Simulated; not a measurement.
**Worked sum: energy of one form of Si(GeN2)2 over another**

Subject: the energy of one form of Si(GeN2)2 over another. The value is E(A) − E(B), in meV per atom.

A: Si(GeN2)2 (Imma), 14 atoms in the cell; this is a structure built by hand that this text hasn't matched to a measured one.
```xyz
14
Lattice="-2.8826 -2.8682 4.0697 -2.8826 2.8682 4.0697 -5.7652 0.0000 0.0000" Properties=species:S:1:pos:R:3 pbc="T T T"
Ge    -4.3239     1.4341     2.0349
Si     0.0000     0.0000     0.0000
Ge    -7.2066     1.4341     2.0349
Si    -2.8826     0.0000     4.0697
Ge    -5.7652     1.4341     5.1096
Ge    -5.7652    -1.4341     3.0299
N     -4.1759    -1.4341     4.1062
N     -8.6479    -0.0815     5.9713
N     -7.3546    -1.4341     4.1062
N     -5.7652     0.0815     1.9016
N     -7.3546     1.4341     4.0333
N     -2.8826     0.0815     2.1681
N     -4.1759     1.4341     4.0333
N     -5.7652    -0.0815     6.2379
```

B: Si(GeN2)2 (spinel, Fd-3m), 14 atoms in the cell; this is a structure built by hand that this text hasn't matched to a measured one.
```yaml
crystal:
  lattice:
    - [0.00000, 4.06934, 4.06934]
    - [4.06934, 0.00000, 4.06934]
    - [4.06934, 4.06934, 0.00000]
  atoms:
    - { symbol: Ge, position: [0.12500, 0.12500, 0.12500] }
    - { symbol: Ge, position: [0.12500, 0.62500, 0.12500] }
    - { symbol: Ge, position: [0.12500, 0.12500, 0.62500] }
    - { symbol: Ge, position: [0.62500, 0.12500, 0.12500] }
    - { symbol: Si, position: [0.75000, 0.75000, 0.75000] }
    - { symbol: Si, position: [0.50000, 0.50000, 0.50000] }
    - { symbol: N, position: [0.37154, 0.37154, 0.37154] }
    - { symbol: N, position: [0.37154, 0.88537, 0.37154] }
    - { symbol: N, position: [0.37154, 0.37154, 0.88537] }
    - { symbol: N, position: [0.88537, 0.37154, 0.37154] }
    - { symbol: N, position: [0.87846, 0.87846, 0.87846] }
    - { symbol: N, position: [0.87846, 0.36463, 0.87846] }
    - { symbol: N, position: [0.87846, 0.87846, 0.36463] }
    - { symbol: N, position: [0.36463, 0.87846, 0.87846] }
```

Method: PAW, neutral cells at 0 K with nuclei at rest, on structures from PBE. The program runs with its default PAW set. Other levels take these structures. The lattices are those relaxed with PBE, so at other levels the solids can be strained. A dispersion term (D3(BJ), or D4 for r2SCAN) was computed beside these levels and is taken off wherever the name lacks it. No phonons were computed, so the higher form may be unstable once its symmetry is let go.

Total energies of the cells in eV, at zero smearing width. They compare only within one column; the weights balance every element.

```
cell                   atoms  weight        r2SCAN
---------------------  -----  ------  ------------
A: Si(GeN2)2 (Imma)       14      +1  -21573.96831
B: Si(GeN2)2 (spinel)     14      −1  -21572.80399
```

r2SCAN: (-21573.96831) − (-21572.80399) = -1.164 eV; dividing by 14 atoms gives -83 meV/atom.

What follows from the r2SCAN value: Against the thermal energy at 300 K, k_BT = 25.9 meV, the difference of 83.2 meV per atom is 3.2 k_BT. To turn the order at 1000 K, where k_BT = 86.2 meV, the higher one would need 0.97 k_B per atom more entropy.
